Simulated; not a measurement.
Consider SiC (space group Pnma, No. 62; a = 5.875 Å, b = 3.141 Å, c = 5.197 Å).

(Cell as relaxed with PBE.)

Levels (PAW): PBE (420 eV, spin-orbit coupling left out); PBEsol (420 eV, no spin-orbit coupling).

Each level relaxes its own structure.

```
base                  PBE    PBEsol
---------------  --------  --------
volume per atom  11.99 Å³  11.79 Å³
band gap          2.54 eV   2.49 eV
```

Modification: hydrostatic tension (P = −1 GPa).

```csv
quantity,PBE,PBEsol
band gap,2.52 eV,2.47 eV
smallest direct gap,3.02 eV,2.99 eV
"valence-band top at Γ (three highest levels, from the VBM)","0.00, -0.14, -0.52 eV","0.00, -0.16, -0.51 eV"
```

PBE's band gap lies 0.05 eV above PBEsol's; PBE's smallest direct gap lies 0.04 eV above PBEsol's. Neither level is exact; PBEsol is the comparison here, not a measurement.

No symmetry-breaking start was tried, so stability is untested. SiC in this structure type is a model phase that may not exist. This is not the ambient-pressure structure of SiC.
